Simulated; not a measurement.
F on the 1x1 (0001) surface of hexagonal La2O3 (cut with top plane O), one in a 2x2 cell, energies for each (53.8 Å²). Energies are against ½ F2(g), without zero-point or thermal terms; each row is named by its start. No converged result for: 2 more starts.

Host crystal: hexagonal La2O3, with a band gap (PBE, scalar-relativistic without spin-orbit coupling).

Calculation: PBE (plane waves to 420 eV, PAW).

Model: 41-atom slab, 10.5 Å thick at the start under the adsorbate (thin: gaps and levels are the slab's own), 3x3x1 mesh, Fermi-Dirac 0.01 eV, dipole correction, 20 atoms held, the rest relaxed; each run with such symmetry as its start has; spin-polarised, no spin-orbit, no U, no dispersion correction.

A negative adsorption energy means that the adsorbate is more stable on the surface than in its reference. Heights count from the host atoms within 0.3 Å of the top one. Moments of ungapped slabs depend on the mesh.

| starting site | E_ads (eV) | height (Å) | nearest host atom (Å) | bonded to | change of the vacuum step (eV) | lateral drift (Å) | moment (μB) |
|---|---|---|---|---|---|---|---|
| top O (the adsorbate rearranged the host) | -1.33 | 0.90 | O 2.46 | 3 La | 0.62 | 0.0 | 1.0 |
| top La | -1.37 | ___ | La 2.12 | La | 1.58 | 0.0 | 1.0 |
| hollow La-La-La-O-O-O over O at depth 2.2 Å | ___ | 0.73 | La 2.56 | 3 La | 0.33 | 0.0 | 1.0 |

**Question.** Complete the blanks.

**Answer.** 
- top La, height (Å): 1.79
- hollow La-La-La-O-O-O over O at depth 2.2 Å, E_ads (eV): -1.51
